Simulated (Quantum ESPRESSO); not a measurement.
## Input and output of a self-consistent single point for YTe3 (Cmcm, 8 atoms in the cell) (Quantum ESPRESSO)

Computed with PBEsol, PSlibrary ultrasoft (PBE) pseudopotentials (plane waves; Quantum ESPRESSO).

Input as run:

```fortran
&control
 calculation = 'scf',
 outdir = './tmp',
 pseudo_dir = './',
 tprnfor = .true.,
 tstress = .true.,
/
&system
 ibrav = 0,
 nat = 8,
 ntyp = 2,
 ecutwfc = 45,
 ecutrho = 315,
 occupations = 'smearing',
 smearing = 'methfessel-paxton',
 degauss = 0.0073499,
 input_dft = 'pbesol',
/
&electrons
 conv_thr = 1.0d-10,
/
ATOMIC_SPECIES
Y     88.9058  Y.pbe-spn-rrkjus_psl.1.0.0.UPF
Te   127.6000  Te.pbe-n-rrkjus_psl.1.0.0.UPF
ATOMIC_POSITIONS alat
Y     0.1623375329    0.6480482667    0.0811901009
Y     0.1623375329   -0.6480482667    0.2435703027
Te    0.1623375329   -0.8375014417    0.0811901009
Te    0.1623375329    0.8375014417    0.2435703027
Te    0.1623375329   -0.1492338447    0.0811901009
Te    0.1623375329    0.1492338447    0.2435703027
Te    0.1623375329    0.4081531839    0.0811901009
Te    0.1623375329   -0.4081531839    0.2435703027
K_POINTS automatic
7 7 7  1 1 1
CELL_PARAMETERS bohr
   4.0980884198   -24.9093871172     0.0000000000
   4.0980884198    24.9093871172     0.0000000000
   0.0000000000     0.0000000000     8.1983311273
```

Log, with long lists cut:

```
     file Y.pbe-spn-rrkjus_psl.1.0.0.UPF: wavefunction(s)  4S renormalized
     file Te.pbe-n-rrkjus_psl.1.0.0.UPF: wavefunction(s)  5S renormalized

     Message from routine setup:
     using ibrav=0 with symmetry is DISCOURAGED, use correct ibrav instead
     G-vector sticks info
     --------------------
     sticks:   dense  smooth     PW     G-vecs:    dense   smooth      PW
     Sum        5131    2923    923               157945    68297   12177

     bravais-lattice index     =            0
     lattice parameter (alat)  =      25.2442  a.u.
     unit-cell volume          =    1673.7856 (a.u.)^3
     number of atoms/cell      =            8
     number of atomic types    =            2
     number of electrons       =        58.00
     number of Kohn-Sham states=           35
     kinetic-energy cutoff     =      45.0000  Ry
     charge density cutoff     =     315.0000  Ry
     scf convergence threshold =      1.0E-10
     mixing beta               =       0.7000
     number of iterations used =            8  plain     mixing
     Exchange-correlation= PBESOL
                           (   1   4  10   8   0   0   0)

     crystal axes: (cart. coord. in units of alat)
               a(1) = (   0.162338  -0.986735   0.000000 )
               a(2) = (   0.162338   0.986735   0.000000 )
               a(3) = (   0.000000   0.000000   0.324760 )

     reciprocal axes: (cart. coord. in units 2 pi/alat)
               b(1) = (  3.080002 -0.506722  0.000000 )
               b(2) = (  3.080002  0.506722 -0.000000 )
               b(3) = ( -0.000000  0.000000  3.079193 )

     ./Y.pbe-spn-rrkjus_psl.1.0.0.UPF
     Pseudo is Ultrasoft + core correction, Zval = 11.0
     Using radial grid of 1223 points,  6 beta functions with:
     Q(r) pseudized with 0 coefficients

     ./Te.pbe-n-rrkjus_psl.1.0.0.UPF
     Pseudo is Ultrasoft + core correction, Zval =  6.0
     Using radial grid of 1245 points,  6 beta functions with:
     Q(r) pseudized with 0 coefficients

     atomic species   valence    mass     pseudopotential
     Y                11.00    88.90580     Y ( 1.00)
     Te                6.00   127.60000     Te( 1.00)

      8 Sym. Ops., with inversion, found ( 4 have fractional translation)

   Cartesian axes

     site n.     atom                  positions (alat units)
         1        Y      tau(   1) = (   0.1623375   0.6480483   0.0811901  )
         2        Y      tau(   2) = (   0.1623375  -0.6480483   0.2435703  )
         3        Te     tau(   3) = (   0.1623375  -0.8375014   0.0811901  )
         4        Te     tau(   4) = (   0.1623375   0.8375014   0.2435703  )
         5        Te     tau(   5) = (   0.1623375  -0.1492338   0.0811901  )
         6        Te     tau(   6) = (   0.1623375   0.1492338   0.2435703  )
         7        Te     tau(   7) = (   0.1623375   0.4081532   0.0811901  )
         8        Te     tau(   8) = (   0.1623375  -0.4081532   0.2435703  )

     number of k points=    64  Methfessel-Paxton smearing, width (Ry)=  0.0073
                       cart. coord. in units 2pi/alat
        k(    1) = (   0.4400004   0.0000000   0.2199424), wk =   0.0233236
        k(    2) = (   0.4400004   0.0000000   0.6598271), wk =   0.0233236
        k(    3) = (   0.4400004   0.0000000   1.0997118), wk =   0.0233236
   [... 61 lines left out ...]

     Dense  grid:   157945 G-vectors     FFT dimensions: ( 144, 144,  48)

     Smooth grid:    68297 G-vectors     FFT dimensions: ( 108, 108,  36)

     Initial potential from superposition of free atoms

     starting charge      57.9907, renormalised to      58.0000

     Self-consistent Calculation

     iteration #  1     ecut=    45.00 Ry     beta= 0.70
     Davidson diagonalization with overlap
     ethr =  1.00E-02,  avg # of iterations =  2.2

     Threshold (ethr) on eigenvalues was too large:
     Diagonalizing with lowered threshold

     Davidson diagonalization with overlap
     ethr =  3.58E-04,  avg # of iterations =  4.8

     total energy              =    -337.32480870 Ry
     estimated scf accuracy    <       0.24343962 Ry

     iteration #  2     ecut=    45.00 Ry     beta= 0.70
     Davidson diagonalization with overlap
     c_bands:  1 eigenvalues not converged
     ethr =  4.20E-04,  avg # of iterations =  9.1

     total energy              =    -336.44855176 Ry
     estimated scf accuracy    <      11.39700381 Ry

     iteration #  3     ecut=    45.00 Ry     beta= 0.70
     Davidson diagonalization with overlap
     ethr =  4.20E-04,  avg # of iterations =  7.5

     total energy              =    -337.46632360 Ry
     estimated scf accuracy    <       0.08661111 Ry

   [... 12 blocks of this kind left out ...]

     iteration # 16     ecut=    45.00 Ry     beta= 0.70
     Davidson diagonalization with overlap
     ethr =  1.28E-12,  avg # of iterations =  2.9

     total energy              =    -337.47042170 Ry
     estimated scf accuracy    <          1.3E-10 Ry

     iteration # 17     ecut=    45.00 Ry     beta= 0.70
     Davidson diagonalization with overlap
     ethr =  2.20E-13,  avg # of iterations =  5.6

     End of self-consistent calculation

          k = 0.4400 0.0000 0.2199 (  8537 PWs)   bands (ev):

   -35.4008 -35.4005 -15.4433 -15.4295 -15.3932 -15.3912 -15.3846 -15.3825
    -5.6922  -5.5392  -3.6263  -2.6504  -1.6776  -1.6526   2.9122   3.0979
     3.1233   3.6442   4.1079   4.1131   4.7757   5.0672   5.4253   6.0484
     6.4602   6.5786   7.0555   7.1266   8.1854   8.2795   9.1493   9.2771
     9.3318   9.4969   9.6293

          k = 0.4400 0.0000 0.6598 (  8532 PWs)   bands (ev):

   -35.4002 -35.3999 -15.4394 -15.4284 -15.4033 -15.4020 -15.3902 -15.3885
    -5.4085  -5.2601  -3.4474  -2.6242  -2.2232  -2.1928   2.6565   2.7390
     3.2017   3.5948   4.6873   4.7027   5.2954   5.3389   5.4199   5.7114
     5.9452   6.2256   6.3695   6.6546   6.9942   7.1836   9.2981   9.6598
     9.6706   9.7089   9.7770

   [... 62 blocks of this kind left out ...]

     the Fermi energy is     7.2856 ev

!    total energy              =    -337.47042170 Ry
     estimated scf accuracy    <          3.5E-11 Ry
     smearing contrib. (-TS)   =       0.00009672 Ry
     internal energy E=F+TS    =    -337.47051842 Ry

     The total energy is F=E-TS. E is the sum of the following terms:
     one-electron contribution =     -62.42613123 Ry
     hartree contribution      =      53.86045891 Ry
     xc contribution           =    -134.03711678 Ry
     ewald contribution        =    -194.86772932 Ry

     convergence has been achieved in  17 iterations

     Forces acting on atoms (cartesian axes, Ry/au):

     atom    1 type  1   force =     0.00000000    0.00248642    0.00000000
     atom    2 type  1   force =     0.00000000   -0.00248642    0.00000000
     atom    3 type  2   force =     0.00000000    0.00445237   -0.00000000
     atom    4 type  2   force =    -0.00000000   -0.00445237   -0.00000000
     atom    5 type  2   force =     0.00000000   -0.00571701    0.00000000
     atom    6 type  2   force =     0.00000000    0.00571701    0.00000000
     atom    7 type  2   force =     0.00000000   -0.00014825    0.00000000
     atom    8 type  2   force =     0.00000000    0.00014825    0.00000000

     Total force =     0.010836     Total SCF correction =     0.000015

          total   stress  (Ry/bohr**3)                   (kbar)     P=      -23.60
  -0.00015131   0.00000000   0.00000000          -22.26        0.00        0.00
   0.00000000  -0.00014153   0.00000000            0.00      -20.82        0.00
   0.00000000   0.00000000  -0.00018842            0.00        0.00      -27.72

   JOB DONE.
```

The run converged in 17 iterations.

The starting cell comes from a database of computed structures (which also holds hypothetical and non-ambient phases and stackings), without a prior relaxation at this level. Spin-orbit coupling is off.

Cost on one core of a shared machine: roughly 20 min.
